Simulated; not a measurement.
A calculation on L1₀ (CuAu-type) CuAu returned lattice constant a 2.896 Å, lattice parameter c 3.533 Å, equilibrium volume per atom 14.81 Å³/atom.

For reference: lattice constant a 2.8 Å (measured, temperature not stated, no zero-point or thermal correction; as tabulated in Nepal et al. (2019), arXiv:1905.09348); lattice parameter c 3.67 Å (measured, temperature not stated, no zero-point or thermal correction; as tabulated in Mehl et al. (2016), arXiv:1607.02532).

Question: Which level of theory produced these numbers?
A) HSE06
B) PBEsol+SOC
C) PBEsol-D3(BJ)
D) PBE-D3(BJ)

Answer: A, HSE06

The others give: PBEsol+SOC 2.795 Å, 3.619 Å, 14.13 Å³/atom; PBE-D3(BJ) 2.827 Å, 3.587 Å, 14.33 Å³/atom; PBEsol-D3(BJ) 2.784 Å, 3.530 Å, 13.68 Å³/atom.

Unless a cell is named, each level is at its own relaxed cell (HSE06 14.81, PBE-D3(BJ) 14.33, PBEsol+SOC 14.13, PBEsol-D3(BJ) 13.68 Å³/atom).

Caveats: exact exchange on metals is sensitive to the k mesh and can open a false gap (HSE06); the run warned that the count of filled bands differs between k points (HSE06). The program's density-functional and Hartree–Fock values are scalar-relativistic unless marked +SOC, with PAW data made under PBE.
